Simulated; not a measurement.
Functionals compared on the (010) surface of orthorhombic SrSnO3 in its 1x1 cell (cut with top plane 2 O, bottom plane 2 O + 2 Sr), relaxed from an ideal cut (the real face may reconstruct), with unlike faces, outermost plane spacing 0.32 Å in the ideal cut, in the program (plane waves, PAW). The structure was relaxed with PBE; the other rows are single points on it, each with its references at the same level. Cutoff 420 eV (500 eV for r2SCAN). The surface energy is the mean of two unlike faces.

Set-up: 40 atoms, O24Sn8Sr8, 14.6 Å thick at the start; mesh 5x5x1; 0.025 eV smearing; dipole correction on; all atoms relaxed; held to the start's symmetry, so lower structures may exist; no spin, no spin-orbit, no U. These notes are the PBE run's.

```json
[
 {"functional": "PBE", "surface energy (J/m²)": "1.06", "rough cost of the single point": "–"},
 {"functional": "LDA", "surface energy (J/m²)": "(withheld)", "rough cost of the single point": "roughly 2.8 core-minutes"},
 {"functional": "PBEsol", "surface energy (J/m²)": "1.22", "rough cost of the single point": "about 2.9 core-minutes (a rough figure)"},
 {"functional": "RPBE", "surface energy (J/m²)": "0.89", "rough cost of the single point": "around 2.8 core-minutes (rough)"},
 {"functional": "r2SCAN", "surface energy (J/m²)": "1.34", "rough cost of the single point": "very roughly 5 core-minutes"}
]
```

Problem. What belongs in the gaps?

Solution. 
- LDA, surface energy (J/m²): 1.38

The program is a code for electronic structure.
